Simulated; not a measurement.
The reference is InSb in the zinc blende structure (space group F-43m, No. 216).

```
InSb
1.0
    0.00000     3.27796     3.27796
    3.27796     0.00000     3.27796
    3.27796     3.27796     0.00000
Sb In
1 1
Direct
  0.75000   0.75000   0.75000
  0.00000   0.00000   0.00000
```

Cartesian axes are those of the cell as printed.

The values are results of r2SCAN, no spin-orbit coupling, not measurements.

Before the change:

The valley order is Γ 0.02 eV; L along ⟨111⟩ 0.77 eV; a point along ⟨100⟩, about 0.8 Å⁻¹ from Γ 1.48 eV and the volume per atom is 35.22 Å³.

The change: tensile biaxial strain of 1.22 % in the plane normal to [111], as in epitaxy on a mismatched substrate; the out-of-plane cell vector and the atoms relax.

### Question
Estimate the effect on the valley order, volume per atom and energy relative to the base.

### Answer
The valley order (the lowest conduction-band minima on the path, energy above the VBM, named in the base's zone) changes from Γ 0.02 eV; L along ⟨111⟩ 0.77 eV; a point along ⟨100⟩, about 0.8 Å⁻¹ from Γ 1.48 eV to Γ 0.04 eV; L along [111] 0.53 eV; L along [1-1-1] 0.74 eV; a point along [001], about 0.8 Å⁻¹ from Γ 1.43 eV; the volume per atom goes up by 0.62 Å³ to 35.84 Å³; the energy rises by 2.9 meV/atom.

The rise at Γ is no ordinary widening of the gap. In the strained cell the VBM lies off Γ, 0.09 eV above the highest filled level at Γ. The level order at Γ points to a band inversion: the s-like level has dropped below the p-like ones, and the lowest empty level at Γ is a p-like one split off by the strain.

Spin-orbit coupling, missing from these runs, splits the valence top of InSb by far more than the gaps at Γ given here, so neither these gaps nor their change can be carried over to the real material. Whether these cells are dynamically stable was not tested. All final runs are without spin polarisation.
